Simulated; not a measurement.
Starting structure for C on the 1x1 (111) surface of fcc Rh, one in a 2x2 cell, started at the site 'hollow Rh-Rh-Rh over Rh at depth 2.2 Å'.

```
CELL_PARAMETERS angstrom
      5.41644     0.00000     0.00000
     -2.70822     4.69077     0.00000
      0.00000     0.00000    26.00000
ATOMIC_POSITIONS crystal
  Rh 0.16667 0.33333 0.37435
  Rh 0.16667 0.83333 0.37435
  Rh 0.66667 0.33333 0.37435
  Rh 0.66667 0.83333 0.37435
  Rh 0.33333 0.16667 0.45810
  Rh 0.33333 0.66667 0.45810
  Rh 0.83333 0.16667 0.45810
  Rh 0.83333 0.66667 0.45810
  Rh 0.00000 0.00000 0.54190
  Rh 0.00000 0.50000 0.54190
  Rh 0.50000 0.00000 0.54190
  Rh 0.50000 0.50000 0.54190
  Rh 0.16667 0.33333 0.62565
  Rh 0.16667 0.83333 0.62565
  Rh 0.66667 0.33333 0.62565
  Rh 0.66667 0.83333 0.62565
  C  0.50000 0.50000 0.68719
```

Level of theory: PBE (plane waves to 420 eV, PAW).

Slab: 17 atoms, 6.5 Å thick at the start under the adsorbate (thin: gaps and levels are the slab's own); k 6x6x1, smearing 0.1 eV, dipole-corrected; 8 atoms held, the rest relaxed; start symmetry kept, larger cells not searched; no spin, no spin-orbit, no U, no dispersion correction. Held atoms (counted from 1): 1, 2, 3, 4, 5, 6, 7, 8.

Task: Which atoms move most when this structure relaxes, how far, and what energy is gained?

Result: the energy falls by 1.75 eV. At the end it is bonded to 3 Rh. In PBE it is, or lies within 0.03 eV of, the lowest of the starts that converged. Moves over a fifth of the largest (Å, atoms counted from 1):

| atom | Δx | Δy | Δz |
|---|---|---|---|
| C17 | 0.00 | 0.00 | -0.52 |

Path of the relaxation:

| step | E − E_final (eV) | largest force component (eV/Å) |
|---|---|---|
| 1 | 1.752 | 4.663 |
| 2 | 0.624 | 3.487 |
| 3 | 0.079 | 0.776 |
| 4 | 0.006 | 0.244 |
| 5 | 0.000 | 0.034 |
| 6 | 0.000 | 0.005 |
